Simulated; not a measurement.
## Carrier doping in CsPbCl3

The parent structure is CsPbCl₃ in the cubic perovskite structure (space group Pm-3m, No. 221; a = 5.736 Å).

Carriers are added at fixed cell with a uniform background; the Fermi–Dirac width is that of 300 K.

Method: PBE (PAW; 420 eV plane waves; no SOC).

Notes on the quantities. Fermi level from band edge: Fermi level relative to the doped band's edge (positive inside the band; to 0.05 eV).

```
case                      Fermi level from band edge  gap between the host's bands
------------------------  --------------------------  ----------------------------
undoped                                            –                       2.21 eV
electrons 2.0×10^21 cm⁻³                    +0.50 eV                       2.20 eV
electrons 3.0×10^21 cm⁻³                    +0.60 eV                       2.19 eV
electrons 5.0×10^21 cm⁻³                           …                       2.14 eV
holes 2.0×10^21 cm⁻³                        +0.95 eV                             …
holes 3.0×10^21 cm⁻³                               …                       2.33 eV
holes 5.0×10^21 cm⁻³                        +1.30 eV                       2.43 eV
```

### Question
Fill in the withheld entries from the trend.

### Answer

- electrons 5.0×10^21 cm⁻³, Fermi level from band edge: +0.75 eV
- holes 2.0×10^21 cm⁻³, gap between the host's bands: 2.29 eV
- holes 3.0×10^21 cm⁻³, Fermi level from band edge: +1.10 eV

Charged cell with a jellium background: band edges are those of the host's band count, energies are not comparable with the neutral cell, and many-body gap narrowing is missing. With Pb present, leaving out spin-orbit coupling can change the band edges. Whether these cells are dynamically stable was not tested. Many cubic perovskites are stable only at high temperature; tilts and polar distortions were not tested. This is not the structure that CsPbCl3 has at room temperature and ambient pressure.
